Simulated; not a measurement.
O on the 1x1 (110) surface of bcc Mo, one in a 1x1 cell, energies for each (7.1 Å²). Energies are against ½ O2(g), without zero-point or thermal terms; each row is named by its start.

Method: PBE (plane waves to 420 eV, PAW).

Slab: 4 Mo atoms (5 atoms with the O), 6.5 Å thick at the start under the adsorbate (thin: gaps and levels are the slab's own); k 12x12x1, smearing 0.1 eV, dipole-corrected; 2 atoms held, the rest relaxed; each run with such symmetry as its start has; spin where the adsorbate may keep a moment, no spin-orbit, no U, no dispersion correction.

A negative adsorption energy means that the adsorbate is more stable on the surface than in its reference. Heights count from the host atoms within 0.3 Å of the top one.

| starting site | E_ads (eV) | height (Å) | nearest host atom (Å) | bonded to | Δ work function (eV) | lateral drift (Å) | moment (μB) |
|---|---|---|---|---|---|---|---|
| top Mo | … | 1.69 | Mo 1.69 | Mo | … | 0.0 | 0.0 |
| hollow Mo-Mo-Mo | -3.71 | 1.17 | Mo 2.00 | 3 Mo | 1.98 | 0.1 | – |
| bridge Mo-Mo (span 2.7 Å) | … | 1.37 | Mo 1.94 | 2 Mo | 2.80 | 0.0 | – |
| bridge Mo-Mo (span 3.2 Å) | … | 1.14 | Mo 1.95 | 4 Mo | 1.28 | 0.0 | – |

Problem. What belongs in the gaps?

Solution. 
- top Mo, E_ads (eV): -2.26
- top Mo, Δ work function (eV): 2.93
- bridge Mo-Mo (span 2.7 Å), E_ads (eV): -2.75
- bridge Mo-Mo (span 3.2 Å), E_ads (eV): -3.01
